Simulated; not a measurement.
composition Si3C, cell Si48C16, held well above this temperature first, at a temperature that wasn't checked against the liquidus, so perhaps supercooled [in the run: it was liquid; mean temperature 2470 K (target 2340 K)]; MD at a mean temperature of 2470 K and a mean pressure of -0.5 GPa, 5.0 ps sampled (in preparation the cell's shape was held), k-points: one point, (1/4, 1/4, 1/4), no spin polarisation or spin-orbit coupling.

Prepared at the same level. The atoms began on random sites, so units and networks may differ from a laboratory melt's. The cell wasn't fully relaxed to the target pressure: the run's mean is -0.5 GPa. On the run's last frame a denser k-mesh moved the forces by 0.082 eV/Å rms, the static pressure by 0.03 GPa and the free energy by 4 meV/atom, which is about how far such values are converged. Warnings of the run: stress scf threshold loose, symmetry auto disabled.

**Question.** Give the coordination of C by C alone (C-C bonds up to 2.14 Å, Si neighbours not counted); first peak of g(C-C) at the level PBE.

**Answer.** 
coordination of C by C alone (C-C bonds up to 2.14 Å, Si neighbours not counted): 0.7 (1-fold 51 %, 0-fold 40 %, 2-fold 9 %)
first peak of g(C-C): 1.38 Å, height 7.4
